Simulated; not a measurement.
HgSe, element substitutions

Base system: HgSe in the zinc blende structure (space group F-43m, No. 216).

```xyz
2
Lattice="0.0000 3.1300 3.1300 3.1300 0.0000 3.1300 3.1300 3.1300 0.0000" Properties=species:S:1:pos:R:3 pbc="T T T"
Se     4.6950     4.6950     4.6950
Hg     0.0000     0.0000     0.0000
```

Each row replaces one element on all its sites; cell and atoms are relaxed.

All numbers come from an electronic-structure code, PBE, PAW, cutoff 420 eV, no spin-orbit coupling.

| case | shortest interatomic distance | density | band gap |
|---|---|---|---|
| base | 271.1 pm | 7.57 g/cm³ | zero |
| Se → Ir | 262.4 pm | 11.72 g/cm³ | zero |
| Se → S | … | … | zero |
| Hg → Cd | 268.3 pm | 5.34 g/cm³ | 0.49 eV |

### Question
What belongs in the blanks?

### Answer

- Se → S, shortest interatomic distance: 259.4 pm
- Se → S, density: 7.18 g/cm³

With Hg present, leaving out spin-orbit coupling can change the band edges. No phonon test of stability was made. As relaxed here, HgIr is a hypothetical phase, not in the database extracts checked. The final runs are not spin-polarised. An odd electron count without spin: HgIr. HgIr has a high density of states at the Fermi level and may be magnetic at this level. Zinc blende HgSe is known as a zero-gap semimetal with inverted bands, in line with its zero gap here. For HgS, the zero gap can be the functional's error.
